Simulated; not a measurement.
For Bi₂O₂Te (within 0.1 Å of I4/mmm, No. 139, 5 atoms in the cell; start mp-755419), LDA (PAW) gives:

```
Quantity               Result
---------------  ------------
bulk modulus B0      83.4 GPa
cohesive energy  4.67 eV/atom
```

**Question.** What does PBEsol (PAW) give for the same quantities?

**Answer.** 
- bulk modulus: 77.9 GPa (decreases by 6.6 %)
- cohesive energy: 4.03 eV/atom (decreases by 0.64 eV/atom)

Changes are worked out from the printed values.

Unless a cell is named, each level is at its own relaxed cell (LDA 19.37, PBEsol 19.87 Å³/atom).

Levels without +SOC leave out spin–orbit coupling, which shifts energies and cells of such heavy elements.

Caveats: the bulk modulus is −V dP/dV from two relaxed cells at ±2 % in volume (LDA, PBEsol). The program's density-functional and Hartree–Fock values are scalar-relativistic unless marked +SOC, with PAW data made under PBE.

A start named mp-… is a Materials Project structure, which need not be a measured phase.
